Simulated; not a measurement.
We consider BaF2 (P6₃/mmc, No. 194, 6 atoms in the cell; start mp-8644; a measured phase of this formula has another space group), described by G0W0@PBEsol+SOC (hard PAW, contour deformation, complete-basis limit, spin–orbit shift from PBEsol).

Numerical settings: largest k mesh 6×6×4 (not extrapolated in the mesh).

Cell (relaxed with PBEsol):

```cif
data_Ba2F4
_chemical_formula_sum 'Ba2 F4'
_space_group_name_H-M_alt 'P 1'
_space_group_IT_number 1
_cell_length_a 4.35727
_cell_length_b 4.35727
_cell_length_c 5.99577
_cell_angle_alpha 90.000
_cell_angle_beta 90.000
_cell_angle_gamma 120.000
loop_
_space_group_symop_operation_xyz
  'x, y, z'
loop_
_atom_site_label
_atom_site_type_symbol
_atom_site_fract_x
_atom_site_fract_y
_atom_site_fract_z
_atom_site_occupancy
Ba1 Ba 0.33333 0.66667 0.25000 1
Ba2 Ba 0.66667 0.33333 0.75000 1
F1 F 0.00000 0.00000 0.50000 1
F2 F 0.00000 0.00000 0.00000 1
F3 F 0.66667 0.33333 0.25000 1
F4 F 0.33333 0.66667 0.75000 1
```

**Question.** Estimate the band gap that the calculation returns.

**Answer.** 
* **band gap**: 9.55 eV

Note: spin–orbit coupling enters as the shift of the gap found with a semilocal functional.

The computed numbers hold no vibrational or temperature effects.

Cost on a shared machine: very roughly 4 core-hours.

A start named mp-… is a Materials Project structure, which need not be a measured phase.

The program is a quantum-chemistry and plane-wave code.
